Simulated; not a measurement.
End structure of H on the 1x1 (111) surface of rock-salt TiN (cut with top plane Ti), one in a 2x2 cell, started at the site 'bridge Ti-Ti (span 3.0 Å)':

Host crystal: rock-salt TiN, a metal or without a clear band gap (PBE).

```yaml
crystal:
  lattice:
    - [6.00603, 0.00000, 0.00000]
    - [-3.00301, 5.20137, 0.00000]
    - [0.00000, 0.00000, 26.50000]
  atoms:
    - { symbol: Ti, position: [0.16667, 0.33333, 0.36455] }
    - { symbol: Ti, position: [0.16667, 0.83333, 0.36455] }
    - { symbol: Ti, position: [0.66667, 0.33333, 0.36455] }
    - { symbol: Ti, position: [0.66667, 0.83333, 0.36455] }
    - { symbol: N, position: [0.00000, 0.00000, 0.40645] }
    - { symbol: N, position: [0.00000, 0.50000, 0.40645] }
    - { symbol: N, position: [0.50000, 0.00000, 0.40645] }
    - { symbol: N, position: [0.50000, 0.50000, 0.40645] }
    - { symbol: Ti, position: [0.33333, 0.16667, 0.45252] }
    - { symbol: Ti, position: [0.33333, 0.66667, 0.45252] }
    - { symbol: Ti, position: [0.83333, 0.16667, 0.45252] }
    - { symbol: Ti, position: [0.83333, 0.66667, 0.45252] }
    - { symbol: N, position: [0.16674, 0.33348, 0.49999] }
    - { symbol: N, position: [0.16674, 0.83326, 0.49999] }
    - { symbol: N, position: [0.66666, 0.33333, 0.50013] }
    - { symbol: N, position: [0.66655, 0.83327, 0.49998] }
    - { symbol: Ti, position: [0.99995, 0.99998, 0.54738] }
    - { symbol: Ti, position: [0.00199, 0.50100, 0.54748] }
    - { symbol: Ti, position: [0.49905, 0.99803, 0.54748] }
    - { symbol: Ti, position: [0.49905, 0.50101, 0.54748] }
    - { symbol: N, position: [0.33407, 0.16704, 0.59344] }
    - { symbol: N, position: [0.33337, 0.66669, 0.59336] }
    - { symbol: N, position: [0.83298, 0.16705, 0.59344] }
    - { symbol: N, position: [0.83298, 0.66593, 0.59344] }
    - { symbol: Ti, position: [0.16547, 0.33093, 0.63543] }
    - { symbol: Ti, position: [0.16547, 0.83454, 0.63543] }
    - { symbol: Ti, position: [0.66671, 0.33335, 0.63540] }
    - { symbol: Ti, position: [0.66916, 0.83458, 0.63543] }
    - { symbol: H, position: [0.00003, 0.00001, 0.67307] }
```

Slab: 29 atoms, 7.2 Å thick at the start under the adsorbate (thin: gaps and levels are the slab's own); k 5x5x1, smearing 0.1 eV, dipole-corrected; 12 atoms held, the rest relaxed; held to the start's symmetry, so lower structures may exist; no spin, no spin-orbit, no U, no dispersion correction. At the end it is bonded to 3 Ti. In PBE it is, or lies within 0.03 eV of, the lowest of the starts that converged.

A negative adsorption energy means that the adsorbate is more stable on the surface than in its reference.

Problem. What is the computed change of the work function (PBE)?

Solution. -0.086 eV

Problem. What adsorption energy against ½ H2(g) does PBE give?

Solution. -1.34 eV

Problem. Predict the change of the step from the bottom to the top vacuum level, against the clean slab from PBE.

Solution. -0.083 eV

Problem. What is the computed work function of the top face (PBE)?

Solution. 4.56 eV
